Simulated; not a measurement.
Consider MoSe2 in the 2H-MoS2 type structure (space group P6_3/mmc, No. 194; a = 3.2771 Å, c = 12.7318 Å; layered, stacked along the Cartesian z axis).

Modification: a free-standing slab of 2 layers (6 atoms, 3 a layer) is cut normal to the stacking axis, with 15 Å of vacuum and the in-plane cell relaxed.

Levels (PAW): PBE-D3(BJ) (420 eV, spin-orbit coupling left out); r2SCAN (500 eV, spin-orbit coupling left out).

The geometry is relaxed with PBE-D3(BJ).

| Quantity | Result |
|---|---|
| PBE-D3(BJ) band gap | 1.10 eV |
| PBE-D3(BJ) width of the top valence band | 1.20 eV |
| PBE-D3(BJ) smallest direct gap | 1.51 eV |

Predict the band gap, width of the top valence band and smallest direct gap from r2SCAN.

The band gap rises by 0.13 eV, from 1.10 eV to 1.23 eV; the width of the top valence band grows by 0.04 eV to 1.24 eV; the smallest direct gap goes up by 0.10 eV (1.51 eV → 1.61 eV).

Single points use the geometry relaxed with PBE-D3(BJ). Whether these cells are dynamically stable was not tested.
